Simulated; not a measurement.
The starting structures come from a database of crystals and need not be the phases stable at ambient conditions.

**Evanescent states of Sr(AsO₃)₂ (P-31m, not sure to be the ambient phase, 9 atoms a cell, 12.5 Å³ an atom) along the normal of (100)**

The numbers are results of r2SCAN (plane waves, PAW), not measurements.

The gap is the functional's own, uncorrected, and κ follows it; spin-orbit coupling is left out.

Energies count from the valence-band top; κ is the least over a 6×6 mesh across the current.

```tsv
E (eV)	κ (1/Å)	where
0.10	0.204	off Γ
0.32	0.257	off Γ
0.53	0.279	Γ
0.73	0.294	Γ
0.94	0.306	Γ
1.16	___	Γ
1.36	___	Γ
1.57	___	Γ
1.78	___	Γ
2.00	___	Γ
2.21	___	Γ
2.42	___	Γ
2.62	___	Γ
2.83	___	Γ
3.04	___	Γ
3.25	___	Γ
3.46	0.267	Γ
3.67	0.242	Γ
3.88	0.210	Γ
4.09	0.164	Γ
4.30	0.084	Γ
```

**Question.** Fill in the missing entries.

**Answer.** 
- 1.16, κ (1/Å): 0.315
- 1.36, κ (1/Å): 0.322
- 1.57, κ (1/Å): 0.327
- 1.78, κ (1/Å): 0.330
- 2.00, κ (1/Å): 0.331
- 2.21, κ (1/Å): 0.330
- 2.42, κ (1/Å): 0.326
- 2.62, κ (1/Å): 0.320
- 2.83, κ (1/Å): 0.312
- 3.04, κ (1/Å): 0.301
- 3.25, κ (1/Å): 0.286
